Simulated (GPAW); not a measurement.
Worked example: self-consistent single point of BaS₃ (P-42_1m, 8 atoms in the cell) in GPAW.

Computed with LDA (Perdew-Wang 92), GPAW PAW datasets LDA (gpaw-data 1.0.1) (plane waves; GPAW).

```
CELL_PARAMETERS angstrom
      7.09656     0.00000     0.00000
      0.00000     7.09656     0.00000
      0.00000     0.00000     4.30370
ATOMIC_POSITIONS crystal
  Ba 0.50000 0.50000 0.00000
  Ba 0.00000 0.00000 0.00000
  S  0.67788 0.82212 0.47519
  S  0.82212 0.32212 0.52481
  S  0.32212 0.17788 0.47519
  S  0.17788 0.67788 0.52481
  S  0.50000 0.00000 0.21151
  S  0.00000 0.50000 0.78849
```

Reference input (self-consistent single point, DFT PBEsol, plane waves, GPAW PAW datasets PBEsol (made by gpaw-setup)): mode = pw; ecut = 550 eV; xc = PBEsol; kpts = 3 3 5; mesh shift (steps) = 0 0 0; occupations.name = fermi-dirac; occupations.width = 0 eV; nbands = -8; convergence.density = 1e-05 e/electron; convergence.energy = 1e-05 eV/electron; convergence.bands = -6; symmetry.symmorphic = false. This run's input differs from it in these lines:

```diff
@@ -19,3 +19,3 @@
 calc = GPAW(mode={'name': 'pw', 'ecut': 550},
-            xc='PBEsol',
+            xc='LDA',
             kpts=(3, 3, 5),
```

Its files differ too (potentials: GPAW PAW datasets LDA (gpaw-data 1.0.1)).

The program printed (abridged):

```
     iter     time        total  log10-change:
                         energy   eigst   dens
iter:   1 --:--:--   -41.674469   +0.20
iter:   2 --:--:--   -41.757999   -0.98  -1.07
iter:   3 --:--:--   -41.310293   -1.46  -1.11
iter:   4 --:--:--   -41.276193   -1.66  -1.29
iter:   5 --:--:--   -41.148562   -2.15  -1.54
iter:   6 --:--:--   -41.149549   -3.04  -2.12
iter:   7 --:--:--   -41.148310   -3.21  -2.16
iter:   8 --:--:--   -41.140238   -3.36  -2.21
iter:   9 --:--:--   -41.140061   -4.62  -2.76
iter:  10 --:--:--   -41.140576c  -4.05  -2.79
iter:  11 --:--:--   -41.139703   -4.34  -2.74
   [... lines left out ...]
iter:  17 --:--:--   -41.139492c  -7.06  -3.79
iter:  18 --:--:--   -41.139491c  -7.33  -3.88
iter:  19 --:--:--   -41.139490c  -7.38  -3.96
iter:  20 --:--:--   -41.139490c  -8.34c -4.06
iter:  21 --:--:--   -41.139490c  -7.39  -4.10
iter:  22 --:--:--   -41.139490c  -8.63c -4.36
iter:  23 --:--:--   -41.139489c  -8.33c -4.36
iter:  24 --:--:--   -41.139490c  -7.61c -4.39
iter:  25 --:--:--   -41.139489c  -8.01c -4.47
iter:  26 --:--:--   -41.139489c  -8.83c -4.70
iter:  27 --:--:--   -41.139489c  -8.41c -4.79
iter:  28 --:--:--   -41.139489c  -8.61c -4.77
iter:  29 --:--:--   -41.139489c  -9.94c -5.40c
Converged after 29 iterations.

Dipole moment: (-0.000000, 0.000000, -0.000000) |e|*Ang

Energy contributions relative to reference atoms: (reference = -507163.050765)

Kinetic:        +12.293747
Potential:      -13.327000
External:        +0.000000
XC:             -40.520646
Entropy (-ST):   +0.000000
Local:           +0.414409
SIC:             +0.000000
--------------------------
Free energy:    -41.139489
Extrapolated:   -41.139489

Showing only first 2 kpts
 Kpt  Band  Eigenvalues  Occupancy
  0    26      5.04746    2.00000
  0    27      5.04746    2.00000
  0    28      6.27425    0.00000
  0    29      6.32516    0.00000

  1    26      4.82177    2.00000
  1    27      4.82177    2.00000
  1    28      6.26256    0.00000
  1    29      6.76001    0.00000

Fermi level: 5.65501

Gap: 1.215 eV
Transition (v -> c):
   [... lines left out ...]
Direct gap: 1.227 eV
   [... lines left out ...]
  2 S    -0.14948    0.14948   -0.24075
  3 S     0.14948    0.14948    0.24075
  4 S     0.14948   -0.14948   -0.24075
  5 S    -0.14948   -0.14948    0.24075
  6 S     0.00000    0.00000    0.41698
  7 S     0.00000    0.00000   -0.41698

Stress tensor:
     0.035888     0.000000     0.000000
     0.000000     0.035888    -0.000000
     0.000000    -0.000000     0.035835
Stress (GPa, Voigt): [ 5.7498  5.7498  5.7415 -0.      0.      0.    ]
```

The run converged in 29 iterations. GPAW prints stress with tension positive. Against the reference run the pressure goes from -4.27 to -5.75 GPa, the largest force goes from 0.350 to 0.417 eV/Å and the gap on the mesh goes from 1.287 to 1.215 eV.

The starting cell comes from a database of computed structures (which also holds hypothetical and non-ambient phases and stackings), without a prior relaxation at this level. Its lattice was rescaled by a random factor within 2.5 % of one. With a pressure of about -6 GPa the cell is away from its equilibrium volume at this level.

Cost on one core of a shared machine: roughly 70 s.
